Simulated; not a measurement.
Consider the energy of one form of NbN over another. The value is E(A) − E(B), in meV per atom.

A: NbN (anti-NiAs type, with Nb in trigonal prisms of N, P6₃/mmc), 4 atoms in the cell; metallic (partly filled levels) with PBE; spin state with PBE: run without spin, k-point mesh 18×18×6 on the run's own vectors.
```xyz
4
Lattice="2.9833 0.0000 0.0000 -1.4916 2.5836 0.0000 0.0000 0.0000 5.5690" Properties=species:S:1:pos:R:3 pbc="T T T"
N      0.0000     0.0000     0.0000
N      0.0000     0.0000     2.7845
Nb     0.0000     1.7224     1.3923
Nb     1.4916     0.8612     4.1768
```

B: NbN (rock salt, Fm-3m), 2 atoms in the cell; metallic (partly filled levels) with PBE; spin state with PBE: run without spin, k-point mesh 14×14×14 on the run's own vectors.
```cif
data_N4Nb4
_chemical_formula_sum 'Nb4 N4'
_space_group_name_H-M_alt 'Fm-3m'
_space_group_IT_number 225
_space_group_name_Hall '-F 4 2 3'
_cell_length_a 4.42158
_cell_length_b 4.42158
_cell_length_c 4.42158
_cell_angle_alpha 90.000
_cell_angle_beta 90.000
_cell_angle_gamma 90.000
loop_
_atom_site_label
_atom_site_type_symbol
_atom_site_symmetry_multiplicity
_atom_site_Wyckoff_symbol
_atom_site_fract_x
_atom_site_fract_y
_atom_site_fract_z
_atom_site_occupancy
Nb1 Nb 4 b 0.50000 0.50000 0.50000 1
N1 N 4 a 0.00000 0.00000 0.00000 1
```
(The calculation used a cell of 2 atoms; values per cell refer to that cell.)

Computed with an electronic-structure code (plane waves, PAW), the program's default PAW set, cutoff 420 eV. The structures are at rest with PBE. Neutral cells; Fermi-Dirac smearing of at most 0.05 eV in the solids, energies taken to zero width. A dispersion term (D3(BJ), or D4 for r2SCAN) was computed beside these levels and is taken off wherever the name lacks it. Space groups of crystals are read within 0.01 Å. Nuclei at rest; no vibrational terms. The d electrons get no Hubbard U. No phonons were computed, so the higher form may be unstable once its symmetry is let go.

Task: What value does PBE give?

Result: -156 meV/atom for A less B, so NbN (anti-NiAs type, P6₃/mmc) (A) lies lower.

The program is a code for electronic structure.
